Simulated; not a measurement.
A periodic model of liquid or glassy (it is in mid-quench) carbon (C64): The frame is taken from the quench, at a set temperature of 3262 K (mean kinetic temperature of the ramp that ends there 4122 K), run with the CHGNet potential and a short-range wall. The volume is set by the preparation, not predicted. It is a model cell: composition and starting density were chosen by hand, and all elements were melted together. Levels lie close to the Fermi energy in this frame, and no moments were tried. The stretch lasted under a few ps.

```
C
1.0
    8.18514     0.00000     0.00000
    0.00000     8.18514     0.00000
    0.00000     0.00000     8.18514
C
64
Direct
  0.90140   0.45992   0.91036
  0.22024   0.53866   0.43004
  0.36477   0.82770   0.45843
  0.26830   0.80185   0.05131
  0.63519   0.29560   0.82026
  0.72406   0.93367   0.98465
  0.43072   0.07382   0.96394
  0.92423   0.39119   0.46009
  0.62659   0.59408   0.79316
  0.69962   0.28285   0.08276
  0.53391   0.43265   0.75153
  0.60594   0.74933   0.27084
  0.48886   0.89315   0.56383
  0.56954   0.66614   0.97643
  0.06166   0.50756   0.98735
  0.45508   0.70438   0.29606
  0.28668   0.98155   0.00684
  0.58563   0.27009   0.33236
  0.16169   0.47502   0.27651
  0.60129   0.28249   0.65811
  0.65117   0.93557   0.83267
  0.17472   0.83485   0.49868
  0.63492   0.86164   0.53189
  0.68828   0.76453   0.09578
  0.19104   0.41744   0.90284
  0.14298   0.15853   0.26146
  0.89667   0.57996   0.62297
  0.43369   0.58879   0.01960
  0.14918   0.67926   0.47454
  0.58459   0.23429   0.18005
  0.76477   0.84966   0.68286
  0.98478   0.44692   0.31664
  0.47069   0.16139   0.10779
  0.77910   0.28435   0.69621
  0.95380   0.18594   0.49721
  0.85439   0.13204   0.62768
  0.98772   0.79506   0.94735
  0.89756   0.97146   0.64087
  0.74244   0.08989   0.03599
  0.19682   0.39194   0.53220
  0.95643   0.07611   0.04000
  0.75785   0.66785   0.70483
  0.21701   0.97381   0.73146
  0.28914   0.09345   0.16758
  0.50709   0.28961   0.46455
  0.71881   0.89848   0.38037
  0.81396   0.41363   0.03939
  0.02600   0.98471   0.90577
  0.09022   0.92621   0.62307
  0.98031   0.69161   0.45976
  0.86791   0.78878   0.41688
  0.31236   0.27135   0.46334
  0.00212   0.18465   0.13012
  0.91180   0.36943   0.16962
  0.36084   0.67541   0.14774
  0.23754   0.28442   0.31685
  0.09651   0.69611   0.98615
  0.35264   0.48546   0.89681
  0.48968   0.99903   0.82530
  0.12122   0.41506   0.70811
  0.17668   0.04726   0.86679
  0.37676   0.96461   0.69373
  0.84689   0.80601   0.03191
  0.90265   0.44801   0.72552
```

Level of theory: PBE, scalar-relativistic without spin-orbit coupling (plane waves to 420 eV, PAW). Sampling: one k-point at (1/4, 1/4, 1/4); Fermi-Dirac width 0.1 eV; no spin polarisation. One k-point is coarse where levels lie close to the Fermi energy, as here: forces can move by some tenths of an eV/Å on a denser mesh.

Task: What static pressure (without the ions' kinetic part) does the frame have on this sampling and cutoff?

Result: 8.50 GPa

Task: Predict the force on each atom.

Result: 
```csv
atom,Fx,Fy,Fz
C1,1.14,1.50,-0.84
C2,0.96,-2.45,1.28
C3,1.17,-0.02,-1.31
C4,-3.34,-3.67,-0.43
C5,0.69,-1.21,2.89
C6,-0.94,-2.03,1.94
C7,1.92,-0.36,1.65
C8,0.72,-4.02,-0.35
C9,-0.43,0.92,1.73
C10,5.53,-0.99,-8.54
C11,0.17,3.55,4.54
C12,6.02,4.37,-2.19
C13,-13.87,0.42,-0.52
C14,6.47,-0.69,-4.32
C15,1.94,2.76,-1.10
C16,-4.33,3.15,1.86
C17,-2.68,1.85,3.12
C18,1.29,1.49,4.13
C19,0.73,-1.68,0.38
C20,-3.55,2.36,-7.07
C21,-0.29,-0.57,-3.49
C22,6.71,1.41,-0.51
C23,9.77,1.93,1.10
C24,-3.40,-3.33,-0.56
C25,1.31,2.55,-4.97
C26,1.27,-1.29,-5.29
C27,-4.05,3.00,-1.70
C28,-2.59,-2.84,-2.56
C29,-2.94,0.39,-1.23
C30,0.47,3.32,4.29
C31,-4.47,2.04,0.94
C32,-0.30,-0.98,-4.07
C33,-11.63,-8.07,-3.31
C34,-0.18,-0.13,1.53
C35,-1.42,4.01,-0.36
C36,2.29,3.60,-1.40
C37,-5.09,7.64,-1.25
C38,2.93,-4.03,3.55
C39,5.74,4.31,0.10
C40,0.56,2.68,4.75
C41,-6.06,-4.53,-6.58
C42,1.15,0.53,-1.39
C43,-1.07,-0.19,-6.15
C44,0.20,0.30,0.49
C45,-2.75,-1.90,4.79
C46,0.41,-7.70,0.30
C47,-2.33,-2.02,0.23
C48,-3.28,-0.95,3.64
C49,-0.87,1.58,-1.39
C50,-4.25,-3.17,2.79
C51,-2.78,3.19,-2.87
C52,4.63,1.17,2.36
C53,4.20,8.22,9.61
C54,3.39,-2.55,2.44
C55,-2.69,1.68,1.86
C56,-3.21,2.28,-2.73
C57,9.61,-5.56,2.26
C58,1.82,-1.93,0.35
C59,2.11,0.07,-2.35
C60,-0.38,-1.64,1.32
C61,-0.58,-0.93,4.57
C62,8.33,-1.11,0.87
C63,-3.72,0.54,0.14
C64,3.82,-6.27,3.02
```
(forces in eV/Å)
